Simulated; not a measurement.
The parent structure is MoS₂ in the 3R-MoS2 type structure (space group R3m, No. 160; a = 3.175 Å, c = 18.585 Å (hexagonal axes); layered, stacked along the Cartesian z axis).

Level of theory: plane-wave PAW DFT at the r2SCAN+rVV10 level (unnamed code 500 eV), no spin-orbit coupling.

One change was made to it. Results:

The band gap becomes zero (base: 1.02 eV); the lattice parameter a grows by 0.279 Å, from 3.175 Å to 3.454 Å; the c/a ratio decreases by 1.591 (5.853 → 4.262).

Task: Which change produced these results?
A. Mo → Ru
B. Mo → Ni
C. S → Ru

Result: B, Mo → Ni. For comparison, the lattice parameter a in the other runs: Mo → Ru gives 3.299 Å; S → Ru gives 2.729 Å.

Stability against distortions was not tested. As relaxed here, NiS2, RuS2 and MoRu2 are hypothetical phases, not in the database extracts checked. Seeded moments were not kept for Mo → Ni. All final runs are without spin polarisation. NiS2 and MoRu2 changed shape or symmetry markedly on relaxing and may have left the parent's structure type. RuS2 has a high density of states at the Fermi level and may be magnetic at this level.
